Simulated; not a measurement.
InSe (P-6m2, No. 187; cell taken from a computed entry)

Computed with PBE (plane waves, PAW).

Numerical settings: plane-wave cutoff 500 eV, scalar-relativistic PAW data made under PBE.

Cell (relaxed at this level):

```
CELL_PARAMETERS angstrom
      4.08703     0.00000     0.00000
     -2.04352     3.53947     0.00000
      0.00000     0.00000    18.60088
ATOMIC_POSITIONS crystal
  In 0.00000 0.00000 0.57595
  In 0.00000 0.00000 0.42405
  In 0.33333 0.66667 0.92405
  In 0.33333 0.66667 0.07595
  Se 0.66667 0.33333 0.85561
  Se 0.66667 0.33333 0.14439
  Se 0.33333 0.66667 0.64439
  Se 0.33333 0.66667 0.35561
```

equilibrium volume per atom: 33.63 Å³/atom
lattice parameter a: 4.087 Å
lattice parameter c: 18.601 Å

Note: the cell comes from a level without a dispersion term, which matters for the spacing of layers, chains or molecules; the relaxation could not lower the start's symmetry, so the cell can be a saddle point above a distorted one; the cell has widely spaced layers and the level no dispersion term, so their spacing and the moduli can rest on weak binding.

Spin–orbit coupling is not included.

Static lattice: no zero-point or thermal effects.

Cost on a shared machine: around 19 core-minutes (rough).

The program is a code for electronic structure.
